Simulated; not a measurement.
Na (bcc), {112} plane, cut in the gap of 1.71 Å, slip along 1/2<111>. One fault in a tilted periodic cell of 12 layers (20.576 Å high, held); atoms relax along the normal alone, which with the held height raises the peaks somewhat. Slip vector 3.637 Å long. k-points: Γ-centred 11×7×2 mesh; occupations: Fermi-Dirac, 0.10 eV; spin polarisation not allowed. No spin-orbit coupling.

### Question
What shape of the fault-energy line (peak, inner minima, steepest slope) does PBE give?

### Answer

- highest fault energy on the line: 57 mJ/m² at 0.50 of the slip
- inner minima (faults that can rest on this line): none on the points computed
- steepest rise (ideal shear stress of rigid slip, from neighbouring points): 0.46 GPa
- pressure of the held cell at the peak: 0.03 GPa
(fraction of slip, γ (mJ/m²)): (0.000, 0); (0.083, 4); (0.167, 14); (0.250, 28); (0.333, 41); (0.417, 52); (0.500, 57); (0.583, 55); (0.667, 46); (0.750, 31); (0.833, 16); (0.917, 4)
